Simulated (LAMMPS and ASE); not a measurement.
Interatomic potentials scored against PBE on 6 thermal frames of Ag (fcc), 32 atoms, from CHGNet MD at 300 K and 0 GPa (started from the crystal; by its diffusion the run was solid).

Reference: DFT, PBE, plane waves, the unnamed code's default PAW set, run with the unnamed code at one k-point, whose own sampling error enters the misses (most for metals); rms force 0.34 eV/Å, static pressure 0.2 GPa, which carries the basis error of a finite cutoff. Potentials ran in LAMMPS and ASE. The frames were drawn by CHGNet 0.3.0, which favours it. The MPtrj networks were trained on PBE and PBE+U, and their training set holds relaxations of crystals, many of these compositions among them. Potentials trained on another functional, or fitted to measurement, also carry the gap between that and the reference.

- EAM-type universal-3 set of Foiles, Baskes and Daw: classical MD, LAMMPS pair style eam, the elements' _u3.eam files (universal-3 set of Foiles, Baskes and Daw)
- EMT: effective-medium theory as shipped with ASE
- fitted Lennard-Jones: Lennard-Jones 12-6 pair potential, with sigma and epsilon fitted to these very forces
- MEAM library.meam-Ag: classical MD, LAMMPS pair style meam, file library.meam (library.meam-Ag)
- SevenNet-0: SevenNet-0, trained on MPtrj
- CHGNet r2SCAN: CHGNet transfer-learned on r2SCAN data
- CHGNet 0.3.0: CHGNet 0.3.0, trained on MPtrj (PBE and PBE+U)
- SevenNet-l3i5: SevenNet-l3i5, trained on MPtrj

| potential | force RMSE (eV/Å) | RMSE over rms force | force correlation | relative energy RMSE (meV/atom) | static pressure miss (GPa) |
|---|---|---|---|---|---|
| EAM-type universal-3 set of Foiles, Baskes and Daw | 0.056 | 0.16 | [?] | 0.59 | -4.6 |
| EMT | 0.064 | 0.19 | 0.99 | 1.1 | -5.6 |
| fitted Lennard-Jones | 0.046 | 0.14 | 0.99 | 0.68 | +4.7 |
| MEAM library.meam-Ag | 0.50 | 1.46 | [?] | 6.6 | -6.4 |
| SevenNet-0 | 0.039 | 0.11 | 0.99 | 0.51 | -0.2 |
| CHGNet r2SCAN | 0.17 | 0.49 | [?] | 2.4 | -3.6 |
| CHGNet 0.3.0 | 0.057 | 0.17 | 0.99 | 1.1 | -0.3 |
| SevenNet-l3i5 | 0.042 | 0.12 | 0.99 | 0.51 | [?] |

Problem. Fill in the missing entries.

Solution. 
- MEAM library.meam-Ag, force correlation: 0.80
- CHGNet r2SCAN, force correlation: 0.99
- EAM-type universal-3 set of Foiles, Baskes and Daw, force correlation: 0.99
- SevenNet-l3i5, static pressure miss (GPa): -0.1
